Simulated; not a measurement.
A calculation on GePd₂ (P-62m, No. 189) returned lattice constant a 6.780 Å, lattice parameter c 3.485 Å, equilibrium volume per atom 15.42 Å³/atom.

Question: Which level of theory produced these numbers?
A) LDA
B) PBE-D4
C) PBE
D) r²SCAN-D4

Answer: C, PBE

The others give: r²SCAN-D4 6.681 Å, 3.469 Å, 14.90 Å³/atom; LDA 6.638 Å, 3.381 Å, 14.34 Å³/atom; PBE-D4 6.757 Å, 3.406 Å, 14.96 Å³/atom.

Unless a cell is named, each level is at its own relaxed cell (LDA 14.34, PBE 15.42, PBE-D4 14.96, r²SCAN-D4 14.90 Å³/atom).

The crystal itself was run without spin with r²SCAN-D4; a magnetic state was not tried in these runs.

Caveats: the relaxation could not lower the start's symmetry, so the cell can be a saddle point above a distorted one (r²SCAN-D4, LDA, PBE-D4, PBE). The program's density-functional and Hartree–Fock values are scalar-relativistic unless marked +SOC, with PAW data made under PBE.
